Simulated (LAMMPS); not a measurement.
Consider Cu (fcc), a cell 115 Å long along the (001) normal (6076 atoms) with 67 % of it melted and the whole then held at 1360 K and zero normal pressure in molecular dynamics.

All values are model results, not measurements: classical MD, pair style eam/alloy, file CuNi.eam.alloy (LAMMPS).

**Question.** Estimate the direction, the interface speed (growth positive) for this model.

**Answer.** direction: the crystal melts back; interface speed (growth positive): -37 ± 4 m/s.
